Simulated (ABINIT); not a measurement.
Input and output of a self-consistent single point for HfS2 (P-3m1, 3 atoms in the cell) (ABINIT).

Computed with PBE, norm-conserving pseudopotentials (PseudoDojo nc-sr-05 PBE standard) (plane waves; ABINIT 10.0.3).

The change in words: lattice scaled by 0.98. Reference geometry:
```xyz
3
Lattice="3.6171 0.0000 0.0000 -1.8085 3.1325 0.0000 0.0000 0.0000 6.0180" Properties=species:S:1:pos:R:3 pbc="T T T"
Hf     0.0000     0.0000     0.0000
S      1.8085     1.0442     4.5975
S      0.0000     2.0883     1.4206
```

Reference input (self-consistent single point, DFT, PBE, plane waves, norm-conserving pseudopotentials (PseudoDojo nc-sr-05 PBE standard)): pseudos = [Hf.upf, S.upf]; ecut = 29 Ha; occopt = 1; ngkpt = 7 7 4; nshiftk = 1; shiftk = 0 0 0; potentials = PseudoDojo nc-sr-05 PBE standard; nband = 15; kptopt = 1; nstep = 60; toldfe = 1e-09 Ha; diemac = 4. This run's input differs from it in these lines:

```diff
@@ -5,5 +5,5 @@
 rprim
-         6.8353167086    0.0000000739    0.0000000000
-        -3.4176584183    5.9195578756    0.0000000000
-         0.0000000000    0.0000000000   11.3724020536
+         6.6986101519    0.0000000714    0.0000000000
+        -3.3493051378    5.8011665259    0.0000000000
+         0.0000000000    0.0000000000   11.1449546173
 natom 3
@@ -14,4 +14,4 @@
          0.0000000000    0.0000000000    0.0000000000
-         1.8085469045    1.0441650682    4.5974633232
-        -0.0000000226    2.0883300973    1.4205526768
+         1.7723759076    1.0232817326    4.5055143012
+        -0.0000000218    2.0465634274    1.3921416988
       Angstrom
```

Log, with long lists cut:

```
--- !BeginCycle
solver: {iscf: 7, nstep: 60, nline: 4, wfoptalg: 0, }
tolerances: {toldfe: 1.00E-09, }
...

     iter   Etot(hartree)      deltaE(h)  residm     vres2
 ETOT  1  -78.520183835176    -7.852E+01 4.813E-02 1.824E+02
 ETOT  2  -78.547127676530    -2.694E-02 9.666E-03 2.798E+02
 ETOT  3  -78.584945761283    -3.782E-02 1.992E-03 2.170E+01
 ETOT  4  -78.586538812267    -1.593E-03 4.636E-04 8.150E-02
 ETOT  5  -78.586549366745    -1.055E-05 1.966E-04 2.687E-03
 ETOT  6  -78.586549740112    -3.734E-07 4.417E-05 1.407E-04
 ETOT  7  -78.586549751389    -1.128E-08 1.936E-05 9.231E-07
 ETOT  8  -78.586549751461    -7.168E-11 5.484E-06 1.193E-07
 ETOT  9  -78.586549751468    -7.560E-12 1.975E-06 1.884E-09
 At SCF step    9, etot is converged :
  for the second time, diff in etot=  7.560E-12 < toldfe=  1.000E-09

 Cartesian components of stress tensor (hartree/bohr^3)
  sigma(1 1)= -3.77953779E-04  sigma(3 2)=  0.00000000E+00
  sigma(2 2)= -3.77953779E-04  sigma(3 1)=  0.00000000E+00
  sigma(3 3)= -3.52148674E-04  sigma(2 1)=  1.29077619E-14

 ----iterations are completed or convergence reached----

 reduced coordinates (array xred) for    3 atoms
       0.000000000000      0.000000000000      0.000000000000
       0.666666666667      0.333333333333      0.763950001153
       0.333333333333      0.666666666667      0.236049998847
 cartesian forces (eV/Angstrom) at end:
    1      0.00000000000000    -0.00000000000000    -0.00000000000000
    2     -0.00000000000000    -0.00000000000000    -1.27994599912493
   [... lines left out ...]
 Fermi (or HOMO) energy (hartree) =   0.19200   Average Vxc (hartree)=  -0.36722
   [... lines left out ...]
total_energy        : -7.85865497514682E+01
total_energy_eV     : -2.13844877152019E+03
band_energy         : -9.54080046031037E+00
...

-Cartesian components of stress tensor (GPa)         [Pressure=  1.0867E+01 GPa]
- sigma(1 1)= -1.11197822E+01  sigma(3 2)=  0.00000000E+00
- sigma(2 2)= -1.11197822E+01  sigma(3 1)=  0.00000000E+00
- sigma(3 3)= -1.03605700E+01  sigma(2 1)=  3.79759403E-10

 Calculation completed.
```

The run converged in 9 iterations. Against the reference run the free energy goes up by 59.2 meV/atom, the pressure goes from 3.65 to 10.87 GPa, the largest force goes from 0.430 to 1.280 eV/Å and the gap on the mesh goes from 1.236 to 1.149 eV.

The starting cell comes from a database of computed structures (which also holds hypothetical and non-ambient phases and stackings), without a prior relaxation at this level. Its lattice was rescaled by a random factor within 2.5 % of one. For this run, on top of that: lattice scaled by 0.98. Spin-orbit coupling is off. With a pressure of about 11 GPa the cell is away from its equilibrium volume at this level. Forces in this geometry exceed 1 eV/Å.

Cost on one core of a shared machine: roughly 40 s.
